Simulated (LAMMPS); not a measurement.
Consider a symmetric tilt boundary about [1-10] in Cu (fcc), boundary plane (116) of one grain on (-1-16) of the other (0 K).

All values are model results, not measurements: classical force field (static), pair style eam/alloy, file CuNi.eam.alloy; code LAMMPS.

Starting crystal:

```cif
data_Cu4
_chemical_formula_sum 'Cu4'
_space_group_name_H-M_alt 'Fm-3m'
_space_group_IT_number 225
_space_group_name_Hall '-F 4 2 3'
_cell_length_a 3.61500
_cell_length_b 3.61500
_cell_length_c 3.61500
_cell_angle_alpha 90.000
_cell_angle_beta 90.000
_cell_angle_gamma 90.000
loop_
_atom_site_label
_atom_site_type_symbol
_atom_site_symmetry_multiplicity
_atom_site_Wyckoff_symbol
_atom_site_fract_x
_atom_site_fract_y
_atom_site_fract_z
_atom_site_occupancy
Cu1 Cu 4 a 0.00000 0.00000 0.00000 1
```

### Question
Predict the disorientation (full cubic symmetry), the largest excess energy of an atom.

### Answer
disorientation (full cubic symmetry): 26.53 °; largest excess energy of an atom: 0.17 eV.
